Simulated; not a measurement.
# AlN: uniaxial strain ε_xx = −2.75 %

Take AlN in the wurtzite structure (space group P6_3mc, No. 186; a = 3.130 Å, c = 5.018 Å) as the base. Axes: x lies along a and z along c of the hexagonal cell.

It is then changed as follows: uniaxial strain ε_xx = −2.75 %, all other strain components held at zero; the atoms relax in the strained cell.

Computed with Kohn–Sham DFT with the PBE functional, run with PAW and 420 eV plane waves, no spin-orbit coupling. k-mesh 12×12×7 (Γ-centred); smearing 0.05 eV (Fermi–Dirac).

The volume per atom shrinks by 0.293 Å³, from 10.65 Å³ to 10.35 Å³ and the space group becomes Cmc2_1 (No. 36) (base: P6_3mc (No. 186)). The shortest interatomic distance drops by 0.0221 Å, from 1.903 Å to 1.880 Å and the energy goes up by 9.8 meV/atom. The pressure (mean of the normal stresses, compression positive) goes from zero to 5.81 GPa and the band gap grows by 0.29 eV (4.03 eV → 4.32 eV). The gap character is still direct at Γ and the electron mass is 0.29 mₑ along z, 0.31 mₑ across (at Γ). The valence-band top at Γ (three highest levels, from the VBM) becomes 0.00, -0.01, -0.19 eV (base: 0.00, -0.20, -0.20 eV) and the largest internal atomic displacement amounts to 0.016 Å. The stress (xx, yy, zz, yz, xz, xy; compression positive) amounts to (10.93, 3.69, 2.80, 0.00, 0.00, 0.00) GPa.

Final structure:

```yaml
crystal:
  lattice:
    - [3.04422, 0.00000, 0.00000]
    - [-1.52211, 2.71092, 0.00000]
    - [0.00000, 0.00000, 5.01801]
  atoms:
    - { symbol: Al, position: [0.66585, 0.33169, 0.00216] }
    - { symbol: Al, position: [0.33415, 0.66831, 0.50216] }
    - { symbol: N, position: [0.66399, 0.32799, 0.62304] }
    - { symbol: N, position: [0.33601, 0.67201, 0.12304] }
```

Cost of the whole job for the changed cell (relaxation, final SCF and bands): very roughly 50 core-seconds.

Effective masses come from finite differences of ±0.01 Å⁻¹. Stability against distortions was not tested. Labels are those of the standard path for the cell's own space group.
